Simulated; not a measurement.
An input (r2SCAN/PAW, scalar-relativistic without spin-orbit coupling):

Input:
```yaml
crystal:
  lattice:
    - [2.7578762299, 0, 0]
    - [-1.378938115, 2.3883908756, 0]
    - [0, 0, 4.4628453839]
  atoms:
    - { symbol: Re, position: [0.3333333333, 0.6666666667, 0.75] }
    - { symbol: Re, position: [0.6666666667, 0.3333333333, 0.25] }
basis: { ecutwfc: 500, ecutrho_ratio: 4, xc_grid: 4, fft_grid_basis: typed }
kpoints: { mp_grid: { grid: [19, 19, 11] } }
hamiltonian:
  xc: r2scan
  dispersion: none
  pseudopotentials: { kind: paw }
scf: { occupations: { method: fermi_dirac, width: 0.05 }, convergence: { dr2_threshold: 0.0000000002 } }
output: { forces: true, stress: true }
checkpoint: { write: state.ck, write_every: 1000 }
```

**Question.** Which symmetry and how many k-points will the program report, and about how many plane waves at Γ?

**Answer.** Space group P63/mmc (ITA 194) with 24 operations, k-points 240 of 3971, and 713 plane waves at Γ.

Stability against distortions was not tested. The final runs are not spin-polarised. The cell was made from Cd by this change: Cd → Re. On relaxing, the Re cell shortened markedly along c but stayed hexagonal close-packed. No dispersion term is included.
